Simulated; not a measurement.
TiO2, pressure series

The parent structure is TiO₂ in the rutile structure (space group P4_2/mnm, No. 136; a = 4.5973 Å, c = 2.9543 Å).

Cell and atoms are relaxed at each pressure.

Computed with r2SCAN, no spin-orbit coupling, earlier PAW set.

Notes on the quantities. electron mass: principal values; enthalpy: H = E + PV relative to the base's energy.

```json
[
 {"change": "base", "electron mass": "0.58, 1.2, 1.2 mₑ (at Γ)", "enthalpy": "–", "volume per atom": "10.41 Å³", "c/a ratio": "0.643"},
 {"change": "pressure −2 GPa", "electron mass": "–", "enthalpy": "-0.13 eV/atom", "volume per atom": "10.50 Å³", "c/a ratio": "0.641"},
 {"change": "pressure −1 GPa", "electron mass": "–", "enthalpy": "-0.07 eV/atom", "volume per atom": "10.45 Å³", "c/a ratio": "0.642"},
 {"change": "pressure 0.3 GPa", "electron mass": "0.58, 1.2, 1.2 mₑ (at Γ)", "enthalpy": "+0.02 eV/atom", "volume per atom": "10.39 Å³", "c/a ratio": "0.643"},
 {"change": "pressure 0.7 GPa", "electron mass": "0.58, 1.2, 1.2 mₑ (at Γ)", "enthalpy": "+0.05 eV/atom", "volume per atom": "10.38 Å³", "c/a ratio": "0.643"},
 {"change": "pressure 1.5 GPa", "electron mass": "0.58, 1.2, 1.2 mₑ (at Γ)", "enthalpy": "+0.10 eV/atom", "volume per atom": "10.34 Å³", "c/a ratio": "0.644"},
 {"change": "pressure 3 GPa", "electron mass": "0.58, 1.2, 1.2 mₑ (at Γ)", "enthalpy": "+0.19 eV/atom", "volume per atom": "10.28 Å³", "c/a ratio": "0.644"},
 {"change": "pressure 5 GPa", "electron mass": "0.57, 1.1, 1.1 mₑ (at Γ)", "enthalpy": "+0.32 eV/atom", "volume per atom": "10.19 Å³", "c/a ratio": "0.645"},
 {"change": "pressure 7.5 GPa", "electron mass": "0.57, 1.1, 1.1 mₑ (at Γ)", "enthalpy": "+0.48 eV/atom", "volume per atom": "10.10 Å³", "c/a ratio": "0.647"},
 {"change": "pressure 10 GPa", "electron mass": "0.56, 1.1, 1.1 mₑ (at Γ)", "enthalpy": "+0.64 eV/atom", "volume per atom": "10.00 Å³", "c/a ratio": "0.648"}
]
```

The levels and masses belong to the bands next to the band gap. Load acts through the strain it causes; cell and atoms are relaxed under it. Masses are band curvatures over ±0.01 Å⁻¹ around the edge. No phonon test of stability was made. Competing high-pressure phases were not computed. The final runs are not spin-polarised.
